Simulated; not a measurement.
Take CsSnI3 in the cubic perovskite structure (space group Pm-3m, No. 221; a = 6.271 Å) as the base.

(Cell as relaxed with PBE.)

Levels (PAW, earlier PAW set): PBE (420 eV, without spin-orbit coupling); PBEsol (420 eV, no SOC).

Each level relaxes its own structure.

| base | PBE | PBEsol |
|---|---|---|
| volume per atom | 49.33 Å³ | 46.08 Å³ |
| lattice parameter a | 627.1 pm | 613.0 pm |
| band gap | 0.45 eV | 0.10 eV |

Modification: every Sn is replaced by Re; the structure is relaxed again.

```
quantity                                 PBE         PBEsol
-----------------------------  -------------  -------------
magnetic state                 ferromagnetic  ferromagnetic
largest site moment                  2.36 μB        2.07 μB
shortest interatomic distance       286.3 pm       279.0 pm
```

PBE's largest site moment lies 0.29 μB above PBEsol's; PBE's shortest interatomic distance lies 7.3 pm above PBEsol's (2.6 %); both keep a moment on Re, in a cell with one Re atom that allows no antiferromagnetic order. Neither level is exact; PBEsol is the comparison here, not a measurement.

The magnetic state is the one reached from the starting moments; antiferromagnetic orders, which need a larger cell, were not tried and may lie lower. Spin-orbit coupling, missing from the scalar runs, can matter with I. Stability against distortions was not tested. As relaxed here, CsReI3 is a hypothetical phase, not in the database extracts checked. Many cubic perovskites are stable only at high temperature; tilts and polar distortions were not tested. A zero or small gap of CsSnI3 can be the functional's error rather than a property of the material.
